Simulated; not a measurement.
**CuI under a change: Cu on a I site (antisite), symmetric start**

Base system: a 24-atom supercell of CuI in the zinc blende structure (space group F-43m, No. 216; a = 5.9393 Å) at its relaxed geometry.

Perturbation: one I atom is replaced by Cu, atoms relaxed at fixed cell.

Computed with PBEsol, PAW, 420 eV (spin-orbit coupling left out). Γ-centred 4×3×4 mesh, Fermi–Dirac width 0.01 eV.

```json
{
  "pressure": "-1.3 GPa (base 0.0 GPa)",
  "gap_of_the_supercell": "1.07 eV (base 1.17 eV)",
  "total_moment_of_the_cell": "0.0 μB",
  "energy_gained_by_relaxation": "0.20 eV",
  "largest_displacement_of_a_host_atom_from_its_site_in_the_perfect_cell": "0.37 Å",
  "shift_of_the_substituted_atom_off_its_lattice_site": "0.16 Å"
}
```

In so small a cell the defect repeats every few ångströms: this is an ordered compound, not a dilute defect. The defect started on the symmetric site and kept its symmetry, so it may sit on a saddle. With I present, leaving out spin-orbit coupling can change the band edges. Starting moments died away, wholly or in part, for Cu on a I site (antisite); another magnetic solution may exist. Spin-polarised in the final run: Cu on a I site (antisite); the other runs are not. The defect cell is spin-polarised and ends with 0.0 μB.
